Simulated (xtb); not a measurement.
xtb 6.7.1, GFN2-xTB: Ta(NMe)(OMe)(NEt2)2 (CC[N](CC)[Ta](=[N]C)([O]C)[N](CC)CC), 41 atoms. The geometry is a generated start, not checked to be a minimum at this level.

- run flags: --grad
- method: GFN2-xTB
- --acc: 1 (default)
- --etemp (K): 300 (default)
- basis functions: 92
- valence electrons: 92

Charge 0 and multiplicity 1 are set for this test and not shown to be the ground state.

One run each on 1 thread. Values of broydamp tried: 0.02, 0.05, 0.1, 0.2, 0.4 (default), 0.6, 0.8, 1.

Q: Predict the course of the SCC iterations along this series.

A: Fewest SCC iterations, within one of each other: 0.2 with 16, 0.4 (default) with 15, 0.6 with 16. The count rises to 24 at 0.02. All converge to one solution.

| broydamp | SCC iterations | end |
|---|---|---|
| 0.02 | 24 | same solution |
| 0.05 | 21 | same solution |
| 0.1 | 19 | same solution |
| 0.2 | 16 | same solution |
| 0.4 (default) | 15 | same solution |
| 0.6 | 16 | same solution |
| 0.8 | 18 | same solution |
| 1 | 18 | same solution |
